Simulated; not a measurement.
Some atoms of an NVE trajectory of Pt (fcc), cell Pt32, with the crystal as the starting point, held near 7 GPa [in the run: it stayed crystalline; mean temperature 272 K (target 300 K); density 21.08 g/cm³, volume +2 % from the start crystal's]; time step 4.0 fs, velocity Verlet. The numbers are results of PBE (plane waves, PAW), not measurements. On the run's last frame a denser k-mesh moved the forces by 0.031 eV/Å rms, the static pressure by 0.38 GPa and the free energy by -3 meV/atom, which is about how far such values are converged.

```csv
atom,mass (u),x y z (Å),v (Å/fs),F (eV/Å)
Pt3,195.084,1.98346 -0.04015 1.84995,0.000458 0.000798 0.000005,-0.3122 -0.0628 0.3960
Pt5,195.084,-0.12873 0.07694 3.88287,0.001020 0.000381 -0.000040,0.4452 -0.9134 -0.4064
Pt10,195.084,-0.01594 5.85452 1.83696,0.002027 0.000562 0.000698,0.1653 0.1733 0.3875
Pt11,195.084,1.93130 3.91839 1.93098,0.000070 0.000667 0.001704,0.3179 -0.0488 -0.4884
Pt15,195.084,1.85195 3.94230 5.72220,0.001584 -0.001271 -0.000231,0.2114 -0.2577 0.3712
Pt16,195.084,1.88191 5.93563 3.83648,-0.001807 0.001420 -0.000353,-0.0396 0.1211 -0.1992
Pt19,195.084,5.77174 -0.04542 1.87505,0.001034 -0.000180 -0.000049,0.9427 0.1993 0.0906
Pt27,195.084,5.97512 3.91422 1.82662,0.001590 0.001844 0.000505,-1.2627 0.3199 0.0374
```

Problem. Give their positions one step later.

Solution. x' = x + vΔt + FΔt²/(2m), with 1 eV/(Å·u) = 0.0096485 Å/fs².
| atom | x' y' z' (Å) |
|---|---|
| Pt3 | 1.98517 -0.03699 1.85013 |
| Pt5 | -0.12447 0.07810 3.88255 |
| Pt10 | -0.00776 5.85683 1.83991 |
| Pt11 | 1.93170 3.92104 1.93761 |
| Pt15 | 1.85837 3.93711 5.72143 |
| Pt16 | 1.87467 5.94136 3.83499 |
| Pt19 | 5.77625 -0.04606 1.87488 |
| Pt27 | 5.98098 3.92173 1.82865 |
